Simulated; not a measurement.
Starting structure for the (111)A surface of zinc-blende BP, B-terminated, ideal B-terminated 1x1 (bottom of the slab: 3 H on 4 bottom sites).

```yaml
crystal:
  lattice:
    - [6.43241, 0.00000, 0.00000]
    - [-3.21621, 5.57063, 0.00000]
    - [0.00000, 0.00000, 29.00000]
  atoms:
    - { symbol: P, position: [0.00000, 0.00000, 0.33240] }
    - { symbol: P, position: [0.50000, 0.00000, 0.33240] }
    - { symbol: P, position: [0.00000, 0.50000, 0.33240] }
    - { symbol: P, position: [0.50000, 0.50000, 0.33240] }
    - { symbol: B, position: [0.33333, 0.16667, 0.35504] }
    - { symbol: B, position: [0.83333, 0.16667, 0.35504] }
    - { symbol: B, position: [0.33333, 0.66667, 0.35504] }
    - { symbol: B, position: [0.83333, 0.66667, 0.35504] }
    - { symbol: P, position: [0.33333, 0.16667, 0.42296] }
    - { symbol: P, position: [0.83333, 0.16667, 0.42296] }
    - { symbol: P, position: [0.33333, 0.66667, 0.42296] }
    - { symbol: P, position: [0.83333, 0.66667, 0.42296] }
    - { symbol: B, position: [0.16667, 0.33333, 0.44559] }
    - { symbol: B, position: [0.66667, 0.33333, 0.44559] }
    - { symbol: B, position: [0.16667, 0.83333, 0.44559] }
    - { symbol: B, position: [0.66667, 0.83333, 0.44559] }
    - { symbol: P, position: [0.16667, 0.33333, 0.51351] }
    - { symbol: P, position: [0.66667, 0.33333, 0.51351] }
    - { symbol: P, position: [0.16667, 0.83333, 0.51351] }
    - { symbol: P, position: [0.66667, 0.83333, 0.51351] }
    - { symbol: B, position: [0.00000, 0.00000, 0.53615] }
    - { symbol: B, position: [0.50000, 0.00000, 0.53615] }
    - { symbol: B, position: [0.00000, 0.50000, 0.53615] }
    - { symbol: B, position: [0.50000, 0.50000, 0.53615] }
    - { symbol: P, position: [0.00000, 0.00000, 0.60406] }
    - { symbol: P, position: [0.50000, 0.00000, 0.60406] }
    - { symbol: P, position: [0.00000, 0.50000, 0.60406] }
    - { symbol: P, position: [0.50000, 0.50000, 0.60406] }
    - { symbol: B, position: [0.33333, 0.16667, 0.62670] }
    - { symbol: B, position: [0.83333, 0.16667, 0.62670] }
    - { symbol: B, position: [0.33333, 0.66667, 0.62670] }
    - { symbol: B, position: [0.83333, 0.66667, 0.62670] }
    - { symbol: P, position: [0.33333, 0.16667, 0.69461] }
    - { symbol: P, position: [0.83333, 0.16667, 0.69461] }
    - { symbol: P, position: [0.33333, 0.66667, 0.69461] }
    - { symbol: P, position: [0.83333, 0.66667, 0.69461] }
    - { symbol: B, position: [0.16667, 0.33333, 0.71725] }
    - { symbol: B, position: [0.66667, 0.33333, 0.71725] }
    - { symbol: B, position: [0.16667, 0.83333, 0.71725] }
    - { symbol: B, position: [0.66667, 0.83333, 0.71725] }
    - { symbol: H, position: [0.00000, 0.00000, 0.28275] }
    - { symbol: H, position: [0.50000, 0.00000, 0.28275] }
    - { symbol: H, position: [0.00000, 0.50000, 0.28275] }
```

These are PBE (plane waves to 420 eV, PAW) values and carry that method's errors.

Model: 43-atom slab, 12.6 Å thick at the start with caps and adatoms (thin: gaps and levels are the slab's own), 4x4x1 mesh, Fermi-Dirac 0.025 eV, dipole correction, 8 atoms held, the rest relaxed; symmetry of the start imposed; spin-polarised, no spin-orbit, no U. Held atoms (counted from 1): 9, 10, 11, 12, 13, 14, 15, 16.

Q: Which atoms move most when this structure relaxes, how far, and what energy is gained?

A: the energy falls by 1.39 eV. The run ends with a moment of 3.0 μB a cell, a value that depends on the mesh. It is one candidate, not shown to be the stable structure of the face. Moves over a fifth of the largest (Å, atoms counted from 1):

```
atom     Δx     Δy     Δz
----  -----  -----  -----
B37    0.00   0.00  -0.23
B38    0.00   0.00  -0.23
B39    0.00   0.00  -0.23
B40    0.00   0.00  -0.23
P4     0.00   0.00  -0.16
H41    0.00   0.00   0.09
H42    0.00   0.00   0.09
H43    0.00   0.00   0.09
P1     0.01  -0.01   0.07
P2    -0.01  -0.01   0.07
P3     0.00   0.02   0.07
B5     0.00   0.05  -0.01
B7     0.04  -0.02  -0.01
B8    -0.04  -0.02  -0.01
P33    0.00   0.00   0.05
P34    0.00   0.00   0.05
P35    0.00   0.00   0.05
P36    0.00   0.00   0.05
```

Path of the relaxation:

```csv
step,E − E_final (eV)
1,1.388
2,0.215
3,0.012
5,0.000
6,0.000
```
